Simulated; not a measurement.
## Hf: response to strain

Consider Hf in the hcp (Mg type) structure (space group P6_3/mmc, No. 194; a = 3.1174 Å, c = 4.9501 Å; relaxed with 0.1 eV smearing). Axes: x lies along a and z along c of the hexagonal cell.

Strains are applied to the cell and any free atomic positions relax.

Method: LDA, without spin-orbit coupling.

Candidates:
(a) tensor shear ε_xz = +1.43 %
(b) tensor shear ε_xz = +2.00 %
(c) tensor shear ε_xz = +1.14 %
(d) tensor shear ε_xz = +1.71 %

Notes on the quantities. energy relative to the base: free energy F.

Q: Order them by energy relative to the base, lowest first.

A: (c) tensor shear ε_xz = +1.14 % (+1.5 meV/atom), (a) tensor shear ε_xz = +1.43 % (+2.3 meV/atom), (d) tensor shear ε_xz = +1.71 % (+3.3 meV/atom), (b) tensor shear ε_xz = +2.00 % (+4.5 meV/atom)

Whether these cells are dynamically stable was not tested. The final runs are not spin-polarised.
